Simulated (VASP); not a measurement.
## KBr: band gap against strain

KBr (rock salt, Fm-3m, 35.228 Å³/atom and stress up to 0.01 GPa in the relaxed cell, cube axes along x, y and z) under an equal strain ε along x and y, with z held. PBEsol in VASP (plane waves, PAW), 480 eV, 8×8×8 Γ-centred mesh, Gaussian smearing 0.05 eV; ions are relaxed, or left where forces stay under 0.02 eV/Å, within the symmetry of each cell. Gaps are the smallest on the run's k-mesh, which can miss an edge that lies off it, without spin-orbit coupling; in all rows the valence edge lies at Γ and the conduction edge at Γ.

Here s stands for strain and Eg for gap.

```
strain (%)  gap (eV)
----------  --------
0.00           4.328
0.50           4.301
1.00           4.276
1.50           4.251
3.00               ?
```

Taking a straight line for Eg over the 4 complete rows: Means: s 0.75000, Eg 4.2890. About the means, the sum of products is -0.064000 and the sum of squares of s is 1.2500; the slope is their ratio. Least squares gives Eg = 4.3274 - 0.05120·s. Residuals (row less fit): 0.0006, -0.0008, -0.0002, 0.0004; standard error 0.0008 (degrees of freedom: 2). Over these rows the gap moves by -5.12 ± 0.07 eV per unit strain.

Problem. What does the fit predict for Eg at s = 3.00, and how far is the calculated value from it?

Solution. Eg = 4.3274 - 0.05120 × 3.0 = 4.1738 eV. The calculation gives 4.180 eV, 0.0062 eV above the prediction (4.2 % of the range of Eg in the table). The row lies outside the fitted rows, so this is an extrapolation. From the scatter of the fitted rows alone, a prediction at this place has a standard error of 0.0018 eV, so the miss is 3.4 times that.

A polynomial of degree 2 through the 6 other runs of the series gives 4.180 there, so most of the miss is curvature that the fit leaves out. Spin-orbit coupling is left out, which can shift this property for KBr. Rows are the converged runs of the series near zero and its far end, less any whose ions stayed unrelaxed beside relaxed ones; series whose fitted rows scatter by over a few per cent of the range, as at a crossing or softening among them, aren't shown in this form. Most that stay on the fit to the last digits aren't either.
